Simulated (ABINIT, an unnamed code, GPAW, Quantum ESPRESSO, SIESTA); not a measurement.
# Cu₃Au (Pm-3m, 4 atoms in the cell) computed with different codes at matched settings

Self-consistent single point.

```xyz
4
Lattice="3.7939 0.0000 0.0000 0.0000 3.7939 0.0000 0.0000 0.0000 3.7939" Properties=species:S:1:pos:R:3 pbc="T T T"
Cu     0.0000     1.8969     1.8969
Cu     1.8969     0.0000     1.8969
Cu     1.8969     1.8969     0.0000
Au     0.0000     0.0000     0.0000
```

All programs got the same cell, k-point mesh and kind of occupations (in the unnamed code's words: kpoints.mp_grid.grid = 9 9 9; scf.occupations.method = gaussian; scf.occupations.width = 0.05 eV); potentials, basis and cutoffs are each program's usual ones.

```
code                                                                                                                                model  pressure (GPa)  k-points       cutoff
----------------  -----------------------------------------------------------------------------------------------------------------------  --------------  --------  -----------
GPAW                                                                                         PBE, GPAW PAW datasets PBE (gpaw-data 1.0.1)           -0.17        35       850 eV
Quantum ESPRESSO                                                                           PBE, GBRV 1.5 ultrasoft (PBE) pseudopotentials           -2.26        35        50 Ry
unnamed                                                                                                            PBE, default PAW files           -1.53        35      default
SIESTA            GGA PBE, numerical atomic orbitals TZP, PseudoDojo PBE standard norm-conserving potentials (rewritten from UPF to PSML)           -3.45       365  grid 400 Ry
ABINIT                                                                                                        PBE, PAW (JTH v2.0 PBE PAW)           -1.66        35        60 Ry
```

The spread over the programs that give each value: pressure within 3.28 GPa.

The starting cell has typed, rounded lattice constants, without a prior relaxation at this level. Its lattice was rescaled by a random factor within 2.5 % of one. On the unnamed code's run: Spin-orbit coupling is off. Spin polarisation is off.

Why do the programs differ, and what cannot be compared?

Differences of this kind can come from the potentials, where these differ, and from what each basis and cutoff leave unconverged. The valence holds different numbers of electrons (GPAW 44, Quantum ESPRESSO 68, the unnamed code 76, SIESTA 76, ABINIT 68). The zero of total energies and Fermi levels follows the potentials and each program's conventions, so they are not compared here. SIESTA uses small atom-centred bases, whose incompleteness enters pressures, forces and empty levels differently from a plane-wave cutoff. The unnamed code's pressure is given at a fixed set of plane waves, as the other plane-wave codes print theirs; with its correction for the finite basis it is -1.44 GPa. The programs reduce the same mesh by symmetry to different extents, which changes the work and not the result. In the pressure, GPAW (by 1.43) and SIESTA (by 1.86) lie more than 1 GPa from the median of the plane-wave programs.

Left out of this page: Elk (not drawn, or without a comparable value); FLEUR (with a known weakness of the program).

Keys are those of the unnamed code.
